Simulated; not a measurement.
```
CELL_PARAMETERS angstrom
      4.23715     0.00000     0.00000
     -2.11857     3.66948    -0.00003
      0.00000    -2.44648    24.21901
ATOMIC_POSITIONS crystal
  Hg 0.99997 0.99994 0.99992
  S  0.03576 0.07151 0.10727
  Hg 0.71427 0.42855 0.14282
  S  0.75001 0.50002 0.25003
  Hg 0.42854 0.85707 0.28561
  S  0.46428 0.92857 0.39285
  Hg 0.14281 0.28563 0.42844
  S  0.17860 0.35720 0.53580
  Hg 0.52379 0.04757 0.57135
  S  0.55956 0.11912 0.67868
  Hg 0.23808 0.47616 0.71423
  S  0.27386 0.54771 0.82158
  Hg 0.61903 0.23807 0.85710
  S  0.65477 0.30954 0.96432
```

Method: PBE (plane waves to 420 eV, PAW). Scalar-relativistic, without spin–orbit coupling; with elements this heavy it can move edges by tenths of an eV. Its k-point mesh 12×12×2, Fermi–Dirac width 0.01 eV.

Task: Which polytype is this, and how does it compare with the cubic form?

Result: HgS 21R (hcchhhc), stacking ACBABABCBACACABACBCBC, hexagonality 57 %, space group R3m (a stacking that need not occur in nature); +1.7 meV/atom against 3C, layer spacing over a = 0.8166 (ideal 0.8165).
